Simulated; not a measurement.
# Several settings converged on a (001) slab of Sb (cut from a parent of space group no. 221; 4 atoms in the cell)

```xyz
4
Lattice="3.0741 0.0000 0.0000 0.0000 3.0741 0.0000 0.0000 0.0000 23.2222" Properties=species:S:1:pos:R:3 pbc="T T T"
Sb     0.0000     0.0000     7.0000
Sb     0.0000     0.0000    10.0741
Sb     0.0000     0.0000    13.1481
Sb     0.0000     0.0000    16.2222
```

Base method: PBEsol, default PAW files made with PBE (plane waves).

Base settings: basis.ecutwfc = 420 eV; kpoints.mp_grid.grid = 10 10 1; hamiltonian.xc = pbesol; hamiltonian.pseudopotentials = {kind: paw} (the program's default PAW files); scf.occupations.method = gaussian; scf.occupations.width = 0.1 eV.

The count of work is k-points × plane waves × bands × iterations; it is no time. 

**The plane-wave cutoff**

The mesh stays at the base's, so the ladder's end is converged at best in this setting alone.

Only quantities that move along the ladder and can be compared are tabulated.

| basis.ecutwfc | free energy less the last step's (meV/atom) | largest difference of a force vector from the last step's (eV/Å) | count of work / last |
|---|---|---|---|
| 210 eV | 6671.72 | 0.331 | 0.17 |
| 250 eV | 1118.89 | 0.025 | 0.18 |
| 295 eV | 121.54 | 0.003 | 0.25 |
| 355 eV | 4.37 | 0.000 | 0.32 |
| 420 eV | 1.58 | 0.000 | 0.41 |
| 505 eV | 0.25 | 0.000 | 0.54 |
| 630 eV | 0.07 | 0.000 | 0.75 |
| 840 eV | 0.00 | 0.000 | 1.0 |

Coarsest basis.ecutwfc that holds the free energy within 0.5 meV/atom of the last step, with all finer ones: 505 eV; the step before is off by 1.6 meV/atom.

Coarsest basis.ecutwfc that holds the forces within 0.005 eV/Å of the last step, with all finer ones: 295 eV, at 0.25 of the last step's count of work; the step before is off by 0.025 eV/Å.

**The depth of the relaxed slab**

On a (001) slab of Sb (cut from a parent of space group no. 221; 1 atoms in the cell), and deeper slabs.

In this ladder: relax = atoms; relax.f_tol = 0.02 eV/Å. The cell is held fixed, and the atoms start on the symmetric sites of simple cubic Sb, where forces along the surface vanish. So only the spacings between layers relax, and sideways shifts towards the A7 structure aren't tried.

Surface energy = (E_slab − N e_bulk)/2A, with e_bulk from the bulk crystal on its finest mesh (286 k-points); errors per atom of slab and bulk, whose meshes differ, grow with N.

The mesh stays at the base's, so the ladder's end is converged at best in this setting alone.

Only quantities that move along the ladder and can be compared are tabulated.

```tsv
atoms	surface energy (J/m²)	relaxation steps
1	0.589	1
2	0.273	5
3	0.378	3
5	0.359	5
```

Smallest size that holds the surface energy within 0.05 J/m² of the last step, with all finer ones: 3; the step before is off by 0.086 J/m². The last step is only five layers deep, so this doesn't show that the surface energy has converged to that of a thick slab.

On the base run: the starting cell comes from a database of computed structures (which also holds hypothetical and non-ambient phases and stackings), without a prior relaxation at this level. That crystal is simple cubic Sb, not the rhombohedral (A7) ground state at ambient pressure. The slab is cut from it, and its faces are unrelaxed. Its lattice was rescaled by up to half a per cent.

Keys are those of the program.
